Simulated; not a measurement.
BaF₂ (Fm-3m), PBE, rigid bands run with an electronic-structure code. Condition of this run: functional PBE, cell relaxed with it. Band gap 6.73 eV, N_c = 9.25e18 cm⁻³ and N_v = 3.40e21 cm⁻³ at 300 K, conductivity masses of 0.502 mₑ (electrons) and 5.06 mₑ (holes). Take k_BT = 0.02585 eV.

### Question
What thermal injection velocity √(2k_BT/πm) limits a ballistic channel?

### Answer
7.59e6 cm/s for electrons and 2.39e6 cm/s for holes, a ratio of √(m_h/m_e) = 3.17, for dilute carriers.

### Question
Find the intrinsic carrier density and the intrinsic Fermi level.

### Answer
n_i = √(N_c N_v) exp(−E_g/2k_BT) = 1.77e20 × exp(−130.16) = 5.2e-37 cm⁻³. The level lies (k_BT/2) ln(N_v/N_c) = 76 meV from mid-gap (positive towards the conduction band). Each 0.1 eV added to the gap lowers n_i by a factor of 6.9.

### Question
A film of it is 3 nm thick. Estimate the confinement energies in an infinite well.

### Answer
ħ²π²/(2m t²) = 0.376 eV·nm²/(m/mₑ × t²) gives 83.2 meV for electrons and 8.26 meV for holes, so the gap would widen to about 6.82 eV. Finite barriers and nonparabolic bands lower this, and with several valleys or bands the heaviest mass along the normal sets the lowest level, not this average.

Rigid bands with the computed gap, which PBE puts too low, so the real n_i is far smaller still; masses take one relaxation time for all states. Holes in BaF₂ self-trap on pairs of fluorine ions, which rigid bands leave out, so the hole velocity and confinement energy are those of an idealised band hole. Spin-orbit coupling is left out; where it splits the top of the valence band, N_v and the p-type Seebeck coefficient come out somewhat high without it.
